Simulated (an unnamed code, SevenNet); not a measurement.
For Hf2Si (I4/mcm, No. 140, 6 atoms in the cell; start mp-9938), the machine-learned potential SevenNet-0 (trained on PBE and PBE+U data) gives:

```
Quantity                     Result
-------------------  --------------
lattice parameter a         6.580 Å
lattice parameter c         5.204 Å
formation enthalpy   -0.744 eV/atom
```

**Question.** What does PBE-D3(BJ) (PAW; the unnamed code) give for the same quantities?

**Answer.** 
- lattice constant a: 6.518 Å (falls by 0.9 %)
- lattice parameter c: 5.143 Å (decreases by 1.2 %)
- formation enthalpy: -0.807 eV/atom (moves by -0.063 eV/atom)

Changes are worked out from the printed values.

Unless a cell is named, each level is at its own relaxed cell (SevenNet-0 18.77, PBE-D3(BJ) 18.21 Å³/atom).

Levels without +SOC leave out spin–orbit coupling, which shifts energies and cells of such heavy elements.

Caveats: the relaxation could not lower the start's symmetry, so the cell can be a saddle point above a distorted one (SevenNet-0, PBE-D3(BJ)). The unnamed code's density-functional and Hartree–Fock values are scalar-relativistic unless marked +SOC, with PAW data made under PBE.

A start named mp-… is a Materials Project structure, which need not be a measured phase.
